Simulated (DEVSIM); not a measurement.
System: Cr/ZrO2/SiO2/p-Si capacitor, at 250 K.

Layer 1 from the left is ZrO2, thickness (nm) 2.70. Layer 2 from the left is SiO2, thickness (nm) 1.50. Layer 3 from the left is Si, thickness (nm) 2300, Na (cm⁻³) 6e16.

Metal gate on the left, work function 4.5 eV. Fixed charge at the semiconductor interface 0 cm⁻² (in units of +e); no interface traps.

This is a model device: material constants are rounded textbook-type values typed into the input, and sizes, dopings and lifetimes were drawn at random. Values at 300 K; Nc and Nv go as T^1.5, mobilities as T to minus their exponent, the gap by Varshni's rule with the affinity fixed.

ZrO2: gap (eV) 5.7, affinity (eV) 2.6, permittivity 25. SiO2: gap (eV) 9, affinity (eV) 0.9, permittivity 3.9. Si: gap (eV) 1.124, affinity (eV) 4.05, permittivity 11.7, Nc (cm⁻³) 2.86e19, Nv (cm⁻³) 3.1e19, Varshni α (eV/K) 0.000473, Varshni β (K) 636.

Model (solved in DEVSIM): 1D Poisson equation in equilibrium, Boltzmann statistics, complete ionisation; no quantum confinement or tunnelling. Metal contacts follow the ideal Schottky-Mott rule: no Fermi-level pinning, no interface dipoles.

Question: What does the simulation give for the threshold voltage (band bending 2φF), the minimum of the low-frequency capacitance?

Answer: threshold voltage (band bending 2φF) 0.40 V; minimum of the low-frequency capacitance 0.0781 μF/cm².
